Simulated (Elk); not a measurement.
# Input and output of a self-consistent single point for TiAu (Pmma, 4 atoms in the cell) (Elk)

Level of theory: Elk with PBEsol, all-electron FP-LAPW, Elk's shipped species files, APW+lo basis with extra local orbitals.

The input file:

```
tasks
  0

xctype
  22

spinpol
  .true.

reducebf
  0.7

rgkmax
  8.0

gmaxvr
  16.0

nxlo
  2

lorbcnd
  .true.

rmtscf
  0.9

lmaxi
  2

nempty
  12

stype
  3

swidth
  0.00183747

avec
    8.5825502430    0.0000000000    0.0000000000
    0.0000000000    5.4957052951    0.0000000000
    0.0000000000    0.0000000000    9.2007835933

atoms
  2   : nspecies
  'Ti.in'   : spfname
  2   : natoms; atposl, bfcmt below
  0.2500000000  0.0000000000  0.8201900000    0.0 0.0 -0.25
  0.7500000000  0.0000000000  0.1798100000    0.0 0.0 -0.25
  'Au.in'   : spfname
  2   : natoms; atposl, bfcmt below
  0.2500000000  0.5000000000  0.3241100000    0.0 0.0 0.0
  0.7500000000  0.5000000000  0.6758900000    0.0 0.0 0.0

ngridk
  5 7 4
```

Log, with long lists cut:

```
│ Elk code version 10.2.4 │

All units are atomic (Hartree, Bohr, etc.)

│ Ground-state run starting from atomic densities │

Lattice vectors :
   8.582550243       0.000000000       0.000000000
   0.000000000       5.495705295       0.000000000
   0.000000000       0.000000000       9.200783593

Unit cell volume      :    433.9748946
Brillouin zone volume :   0.5715773344

Muffin-tin inner radius fraction :   0.1000000000E-01

Nuclei treated as point charges

Species :    1 (Ti)
 parameters loaded from : Ti.in
 name : titanium
 nuclear charge    :   -22.00000000
 electronic charge :    22.00000000
 atomic mass :    87256.20310
 muffin-tin radius :    2.160000000
 number of radial points in muffin-tin :    497
 atomic positions (lattice), magnetic fields (Cartesian) :
   1 :   0.25000000  0.00000000  0.32019000    0.00000000  0.00000000 -0.25000000
   2 :  -0.25000000  0.00000000 -0.32019000    0.00000000  0.00000000 -0.25000000

Species :    2 (Au)
 parameters loaded from : Au.in
 name : gold
 nuclear charge    :   -79.00000000
 electronic charge :    79.00000000
 atomic mass :    359048.0559
 muffin-tin radius :    2.520000000
 number of radial points in muffin-tin :    697
 atomic positions (lattice), magnetic fields (Cartesian) :
   1 :   0.25000000  0.50000000 -0.17589000    0.00000000  0.00000000  0.00000000
   2 :  -0.25000000  0.50000000  0.17589000    0.00000000  0.00000000  0.00000000

Total number of atoms per unit cell :    4

Spin treatment :
 spin-polarised
 global magnetic field (Cartesian) :    0.000000000       0.000000000       0.000000000
 collinear magnetisation in z-direction

Number of Bravais lattice symmetries :    8
Number of crystal symmetries         :    8
Crystal has inversion symmetry
Real symmetric eigensolver will be used

k-point grid :      5     7     4
k-point offset :    0.000000000       0.000000000       0.000000000
k-point set is reduced with full crystal symmetry group
   [... lines left out ...]
Maximum |G| for potential and density :    16.00000000
 potential will be trimmed for |G| > 2 gkmax
Constant for pseudocharge density :   10
Radial integration step length :    4

G-vector grid sizes :     45    28    48
Number of G-vectors :    29951

Maximum angular momentum used for
 APW functions                      :    8
 outer part of muffin-tin           :    6
 inner part of muffin-tin           :    2

Total nuclear charge    :   -202.0000000
Total core charge       :    116.0000000
Total valence charge    :    86.00000000
Total excess charge     :    0.000000000
Total electronic charge :    202.0000000

Effective Wigner radius, rₛ :   0.8004635167

Number of empty states         :   48
Total number of valence states :  182
Total number of core states    :  116

Conduction state local-orbitals added automatically
Total number of local-orbitals :  356

Exchange-correlation functional :     22     0     0
 PBEsol, Phys. Rev. Lett. 100, 136406 (2008)
 gradient requirement :    1
 generalised gradient approximation (GGA)

Smearing type :    3
 Fermi-Dirac
Smearing width :   0.1837470000E-02
Effective electronic temperature (K) :    580.2271348

Mixing type :    3
 Broyden mixing, J. Phys. A: Math. Gen. 17, L317 (1984)

Kohn-Sham potential initialised from atomic data
│ Self-consistent loop started │
│ Loop number : 1 │
 total energy                :     -39708.7642943
 total moment                :    2.065236108
│ Loop number : 2 │
 total energy                :     -39715.2037697
 total moment                :    2.104333101
RMS change in Kohn-Sham potential (target) :    2.453907602     (  0.1000000000E-05)
Absolute change in total energy (target)   :    6.439475407     (  0.1000000000E-03)
│ Loop number : 3 │
 total energy                :     -39696.8611751
 total moment                :    2.001501440
RMS change in Kohn-Sham potential (target) :    2.437414229     (  0.1000000000E-05)
Absolute change in total energy (target)   :    16.73272574     (  0.1000000000E-03)
│ Loop number : 4 │
 total energy                :     -39737.6519935
 total moment                :    2.031921348
RMS change in Kohn-Sham potential (target) :    1.807036230     (  0.1000000000E-05)
Absolute change in total energy (target)   :    36.60763697     (  0.1000000000E-03)
│ Loop number : 5 │
 total energy                :     -39759.2170066
   [... lines left out ...]
 total moment                :    1.149967839
RMS change in Kohn-Sham potential (target) :   0.3277146008E-05 (  0.1000000000E-05)
Absolute change in total energy (target)   :   0.5709502657E-03 (  0.1000000000E-03)
│ Loop number : 18 │
 total energy                :     -39791.3059114
 total moment                :    1.148729383
RMS change in Kohn-Sham potential (target) :   0.1582515999E-05 (  0.1000000000E-05)
Absolute change in total energy (target)   :   0.7289552741E-04 (  0.1000000000E-03)
│ Loop number : 19 │
 total energy                :     -39791.3062458
 total moment                :    1.148473162
RMS change in Kohn-Sham potential (target) :   0.1071490159E-05 (  0.1000000000E-05)
Absolute change in total energy (target)   :   0.3161559143E-03 (  0.1000000000E-03)
│ Loop number : 20 │
 total energy                :     -39791.3062208
 total moment                :    1.148155703
RMS change in Kohn-Sham potential (target) :   0.2999769013E-06 (  0.1000000000E-05)
Absolute change in total energy (target)   :   0.5400135706E-04 (  0.1000000000E-03)
Convergence targets achieved

│ Loop number : 21 │

Energies :
 Fermi                       :     0.397685074395
 sum of eigenvalues          :     -24408.8804519
 electron kinetic            :      45480.7713858
 core electron kinetic       :      43574.5168849
 Coulomb                     :     -84469.0047264
 Coulomb potential           :     -68832.7290700
 nuclear-nuclear             :     -2941.82356884
 electron-nuclear            :     -94221.6332450
 Hartree                     :      12694.4520875
 Madelung                    :     -50052.6401913
 xc potential                :     -1056.90896475
 xc effective B-field        :    -0.137671084959E-01
 external B-field            :      0.00000000000
 exchange                    :     -790.050802617
 correlation                 :     -13.0209505191
 electron entropic           :    -0.111741660209E-02
 total energy                :     -39791.3062111
 (external B-field energy excluded from total)

Density of states at Fermi energy :    99.42685261
 (states/Hartree/unit cell)

Estimated indirect band gap :   0.2850749403E-03
 from k-point     14 to k-point     11
Estimated direct band gap   :   0.4442358234E-03
 at k-point     14

Charges :
 core                        :    116.0000000
 valence                     :    86.00000000
 interstitial                :    6.991882428
 muffin-tins (core leakage)
  species :    1 (Ti)
   atom    1                 :    19.84282175     (  0.8954616604E-08)
   atom    2                 :    19.84282175     (  0.8954616604E-08)
  species :    2 (Au)
   atom    1                 :    77.66123703     (  0.4422161651E-03)
   atom    2                 :    77.66123703     (  0.4422161651E-03)
 total in muffin-tins        :    195.0081176
 total calculated charge     :    202.0031260
 total charge                :    202.0000000
 error                       :   0.3125993837E-02

Moments :
 interstitial                :   0.2889832897
 muffin-tins
  species :    1 (Ti)
   atom    1                 :   0.4169128893
   atom    2                 :   0.4169128893
  species :    2 (Au)
   atom    1                 :   0.1260568457E-01
   atom    2                 :   0.1260568457E-01
 total in muffin-tins        :   0.8590371477
 total moment                :    1.148020437

│ Self-consistent loop stopped │
```

The run converged in 21 iterations. The count includes the last loop, which Elk runs after its targets are met.

The starting cell comes from a database of computed structures (which also holds hypothetical and non-ambient phases and stackings), without a prior relaxation at this level. Its lattice was rescaled by a random factor within 2.5 % of one. Spin-orbit coupling is off. The magnetic order is the one reached from the typed start; others were not searched systematically. Values depend on the basis (sphere radii, cutoffs, local orbitals), which need not be converged. The log's line on a gap gives a spacing of levels on this mesh, which the program prints for metals too.

Cost on one core of a shared machine: roughly 3 min.
